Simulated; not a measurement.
Consider Cs$_{2}$AgBiBr$_{6}$ (space group Fm-3m, No. 225).

```
Cs2AgBiBr6
1.0
    0.00000     5.73955     5.73955
    5.73955     0.00000     5.73955
    5.73955     5.73955     0.00000
Bi Ag Cs Br
1 1 2 6
Cartesian
  0.00000   0.00000   0.00000
  5.73955   5.73955   5.73955
  2.86978   2.86978   2.86978
  8.60933   8.60933   8.60933
  5.73955   2.88521   5.73955
  8.59389   5.73955   5.73955
  5.73955   8.59389   5.73955
  2.88521   5.73955   5.73955
  5.73955   5.73955   2.88521
  5.73955   5.73955   8.59389
```

Computed with PBE (PAW, scalar-relativistic without spin-orbit coupling).

Base values:

| Quantity | Value |
|---|---|
| Hole mass | 0.21 mₑ along k, 0.82 mₑ across (at X) |
| Smallest direct gap | 2.30 eV |

Perturbation: an isotropic linear strain of −0.75 %, atoms relaxed at fixed cell.

Problem. Predict the new hole mass.

Solution. The hole mass becomes 0.20 mₑ along k, 0.78 mₑ across (at X) (base: 0.21 mₑ along k, 0.82 mₑ across (at X)).

Problem. Estimate the effect on the energy relative to the base.

Solution. The energy grows by 1.2 meV/atom.

Problem. Predict the new smallest direct gap.

Solution. The smallest direct gap remains 2.30 eV.

Problem. What is the mean deformation potential ΔEg/Δln V of the indirect gap (valence-band top at X, conduction-band bottom at L) over this strain?

Solution. The indirect gap narrows from 1.33 to 1.29 eV, so its mean deformation potential ΔEg/Δln V comes out as +1.7 eV.

Spin-orbit coupling, missing from the scalar runs, can matter with Bi. Masses are band curvatures over ±0.01 Å⁻¹ around the edge. Along k means along the line from Γ to the band edge. Whether these cells are dynamically stable was not tested.
